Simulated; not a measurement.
Take WSi2 (space group I4/mmm, No. 139; a = 3.229 Å, c = 7.870 Å; relaxed with 0.1 eV smearing) as the base. Axes: x, y, z lie along a, b, c of the conventional cell.

All numbers come from PBE/PAW, no spin-orbit coupling.

Before the change:

| Quantity | Value |
|---|---|
| Pressure | 0.0 GPa |

The change: a pure shear with ε_xz = ε_zx = 0.0057, atoms relaxed at fixed cell.

Question: What happens to the energy relative to the base and pressure?

Answer: The energy goes up by 1.1 meV/atom; the pressure (mean of the normal stresses, compression positive) stays 0.0 GPa.

The cells carry an imposed strain or load. Stability against distortions was not tested. All final runs are without spin polarisation.
